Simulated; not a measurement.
## Fe$_{2}$B (space group I4/mcm, No. 140; ferromagnetic)

```
CELL_PARAMETERS angstrom
     -2.49166     2.49166     2.07779
      2.49166    -2.49166     2.07779
      2.49166     2.49166    -2.07779
ATOMIC_POSITIONS crystal
  Fe 0.66542 0.16542 0.83083
  Fe 0.33458 0.83458 0.16917
  Fe 0.16542 0.33458 0.50000
  Fe 0.83458 0.66542 0.50000
  B  0.25000 0.25000 0.00000
  B  0.75000 0.75000 0.00000
```

Calculations: PBEsol (plane waves to 420 eV, PAW, no spin-orbit coupling). Γ-centred 15×15×15 mesh, Fermi–Dirac width 0.05 eV.

```yaml
volume_per_atom: 8.60 Å³
density: 7.88 g/cm³
band_gap: zero
magnetic_state: ferromagnetic
total_energy: -3017.170 eV/atom (σ→0; compares only within this code and set-up)
```

The magnetic state is the one reached from the starting moments; the real material's order can differ, and small cells can't hold many antiferromagnetic ones. No phonon test of stability was made.

The program is a first-principles code.
